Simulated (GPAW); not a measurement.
```
Sr
1.0
    6.18309     0.00000     0.00000
    0.00000     8.74422     0.00000
    0.00000     0.00000    16.43520
Sr
8
Direct
  0.00000   0.62500   0.43474
  0.50000   0.37500   0.30423
  0.50000   0.87500   0.30423
  0.00000   0.12500   0.43474
  0.00000   0.12500   0.69578
  0.50000   0.87500   0.56526
  0.50000   0.37500   0.56526
  0.00000   0.62500   0.69578
```

Computed with PBE, GPAW PAW datasets PBE (gpaw-data 1.0.1) (plane waves; GPAW).

The set-up and first iterations of a GPAW log for the (110) slab of Sr (cut from a parent of space group no. 225; 8 atoms in the cell):

```
Input parameters:
  kpts: {gamma: True,
         size: (4, 3, 1)}
  maxiter: 120
  mode: {ecut: 550.0,
         name: pw}
  nbands: -1
  occupations: {fixmagmom: False,
                name: fermi-dirac,
                width: 0.1}
  symmetry: {symmorphic: False,
             tolerance: 0.0005}
  xc: PBE

species:
  Sr:
    name: Strontium
    Z: 38.0
    valence: 10
    core: 28
    charge: 0.0
    file: Sr.PBE.gz

    # Using partial waves for Sr as LCAO basis

Reference energy: -691974.160063  # eV

Spin-paired calculation

Convergence criteria:
 Maximum [total energy] change in last 3 cyles: 0.0005 eV / valence electron
 Maximum integral of absolute [dens]ity change: 0.0001 electrons / valence electron
 Maximum integral of absolute [eigenst]ate change: 4e-08 eV^2 / valence electron
 Maximum number of scf [iter]ations: 120

Symmetries present (total): 2
12 k-points: 4 x 3 x 1 Monkhorst-Pack grid + [1/8,0.000000,0.000000]
   [... lines left out ...]
    NoExternalPotential

XC parameters: PBE with 2 nearest neighbor stencil

Number of atoms: 8
Number of atomic orbitals: 40
Number of bands in calculation: 41
Number of valence electrons: 80
Bands to converge: occupied

Density initialized from atomic densities
  40 bands from LCAO basis set
  1 band from random numbers

Atomic positions and initial magnetic moments

Positions:
   0 Sr     0.000000    5.465134    7.145105    ( 0.0000,  0.0000,  0.0000)
   1 Sr     3.091547    3.279081    4.999999    ( 0.0000,  0.0000,  0.0000)
   2 Sr     3.091547    7.651188    4.999999    ( 0.0000,  0.0000,  0.0000)
   3 Sr     0.000000    1.093027    7.145105    ( 0.0000,  0.0000,  0.0000)
   4 Sr     0.000000    1.093027   11.435201    ( 0.0000,  0.0000,  0.0000)
   5 Sr     3.091547    7.651188    9.290095    ( 0.0000,  0.0000,  0.0000)
   6 Sr     3.091547    3.279081    9.290095    ( 0.0000,  0.0000,  0.0000)
   7 Sr     0.000000    5.465134   11.435201    ( 0.0000,  0.0000,  0.0000)

Unit cell:
           periodic     x           y           z      points  spacing
  1. axis:    yes    6.183094    0.000000    0.000000    35     0.1767
  2. axis:    yes    0.000000    8.744215    0.000000    48     0.1822
  3. axis:    yes    0.000000    0.000000   16.435200    90     0.1826

  Lengths:   6.183094   8.744215  16.435200
  Angles:   90.000000  90.000000  90.000000

Effective grid spacing dv^(1/3) = 0.1805
     iter     time        total  log10-change:
                         energy   eigst   dens
iter:   1 --:--:--    -9.236252
iter:   2 --:--:--   -10.603352   -0.81  -1.50
iter:   3 --:--:--   -11.128533   -1.28  -1.45
iter:   4 --:--:--   -10.522301   -1.34  -1.40
iter:   5 --:--:--   -10.596805   -2.03  -1.73
iter:   6 --:--:--   -10.714285   -1.84  -1.77
iter:   7 --:--:--   -10.713653   -2.31  -1.77
iter:   8 --:--:--   -10.732254c  -2.57  -2.01
iter:   9 --:--:--   -10.727835c  -2.53  -2.09
iter:  10 --:--:--   -10.734062c  -2.46  -2.15
iter:  11 --:--:--   -10.727603c  -3.07  -2.25
iter:  12 --:--:--   -10.733293c  -2.78  -2.40
```

Q: Will this run converge, and how will it end?

A: The run ended unconverged after 120 iterations. It gives no final result for the task that was set. The log goes on:

```
   [... 83 lines left out ...]
iter:  96 --:--:--   -10.796443c  -5.34  -3.62
iter:  97 --:--:--   -10.796466c  -5.16  -3.67
iter:  98 --:--:--   -10.796517c  -5.15  -3.87
   [... lines left out ...]
iter: 119 --:--:--   -10.796744c  -6.21  -4.43c
iter: 120 --:--:--   -10.796752c  -6.46  -4.40c

Did not converge!

Here are some tips:

1) Make sure the geometry and spin-state is physically sound.
2) Use less aggressive density mixing.
3) Solve the eigenvalue problem more accurately at each scf-step.
4) Use a smoother distribution function for the occupation numbers.
5) Try adding more empty states.
6) Use enough k-points.
7) Don't let your structure optimization algorithm take too large steps.
8) Solve the Poisson equation more accurately.
9) Better initial guess for the wave functions.

See details here:

    https://gpaw.readthedocs.io/documentation/convergence.html
Traceback (most recent call last):
   [... frames left out ...]
gpaw.KohnShamConvergenceError: Did not converge!  See text output for help.
```

The starting cell comes from a database of computed structures (which also holds hypothetical and non-ambient phases and stackings), without a prior relaxation at this level. The slab is cut from that crystal, and its faces are unrelaxed. Its lattice was rescaled in the plane by a random factor within 2.5 % of one.

The run was DFT PBE, plane waves, GPAW PAW datasets PBE (gpaw-data 1.0.1). Main settings of its input:

mode: pw
ecut: 550 eV
xc: PBE
kpts: 4 3 1
mesh shift (steps): 0 0 0
occupations.name: fermi-dirac
occupations.width: 0.1 eV
nbands: -1
symmetry.symmorphic: false
symmetry.tolerance: 0.0005
maxiter: 120
